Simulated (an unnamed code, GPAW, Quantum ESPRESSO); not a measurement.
One structure in several programs: NbAs (I4_1md, 4 atoms in the cell)

Self-consistent single point.

```
CELL_PARAMETERS angstrom
     -1.73327     1.73327     5.90503
      1.73327    -1.73327     5.90503
      1.73327     1.73327    -5.90503
ATOMIC_POSITIONS crystal
  Nb 0.74972 0.74972 0.00000
  Nb 0.49972 0.99972 0.50000
  As 0.16728 0.16728 0.00000
  As 0.91728 0.41728 0.50000
```

Shared settings, as the unnamed code writes them: kpoints.mp_grid.grid = 8 8 8; scf.occupations.method = fermi_dirac; scf.occupations.width = 0.05 eV. Potentials and cutoffs stand in the table.

| code | model | pressure (GPa) | largest force (eV/Å) | cutoff |
|---|---|---|---|---|
| unnamed code | PBEsol, default PAW files made with PBE | -5.45 | 0.034 | 420 eV |
| Quantum ESPRESSO | PBEsol, GBRV 1.5 ultrasoft (PBESOL) pseudopotentials | -4.99 | 0.032 | 40 Ry |
| GPAW | PBEsol, GPAW PAW datasets PBEsol (made by gpaw-setup) | -5.60 | 0.030 | 550 eV |

On the unnamed code's run: spin polarisation is off.

The spread over the programs that give each value: pressure within 0.61 GPa; largest force within 0.004 eV/Å.

The unnamed code's pressure is given at a fixed set of plane waves, as the other plane-wave codes print theirs.

The starting cell comes from a database of computed structures (which also holds hypothetical and non-ambient phases and stackings), without a prior relaxation at this level.

Left out of this page: Elk (not drawn, or without a comparable value); SIESTA (unsound by tests on forces, stress, charge or solver warnings).

Keys are those of the unnamed code.
